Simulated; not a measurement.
## GaSe, response to strain

Base system: GaSe in the beta-GaS type structure (space group P6_3/mmc, No. 194; a = 3.7536 Å, c = 16.1179 Å; layered, stacked along the Cartesian z axis). Axes: x lies along a and z along c of the hexagonal cell.

Strains are applied to the cell and any free atomic positions relax; under biaxial strain the out-of-plane vector relaxes too.

Computed with r2SCAN+rVV10, PAW, 500 eV (without spin-orbit coupling).

Notes on the quantities. pressure: mean of the normal stresses, compression positive; energy relative to the base: free energy F.

```tsv
variant	pressure	gap character	band gap	energy relative to the base
base	0.00 GPa	direct at Γ	1.47 eV	0 meV/atom
biaxial strain −2.04 %, plane normal [001], relaxed out of plane	?	?	?	–
isotropic strain +1.96 %	-1.86 GPa	direct at Γ	1.17 eV	+9.1 meV/atom
isotropic strain +2.81 %	-2.50 GPa	direct at Γ	1.06 eV	+18 meV/atom
uniaxial strain ε_xx = −1.60 %	0.79 GPa	indirect, Γ → S	1.50 eV	+2.1 meV/atom
```

Question: Complete the table.

Answer: 
- biaxial strain −2.04 %, plane normal [001], relaxed out of plane, pressure: 1.87 GPa
- biaxial strain −2.04 %, plane normal [001], relaxed out of plane, gap character: indirect, Γ → M
- biaxial strain −2.04 %, plane normal [001], relaxed out of plane, band gap: 1.71 eV

Gaps are Kohn–Sham eigenvalue differences; semilocal functionals usually give less than the measured gap. No phonon test of stability was made. k-point labels follow each cell's own Brillouin zone.
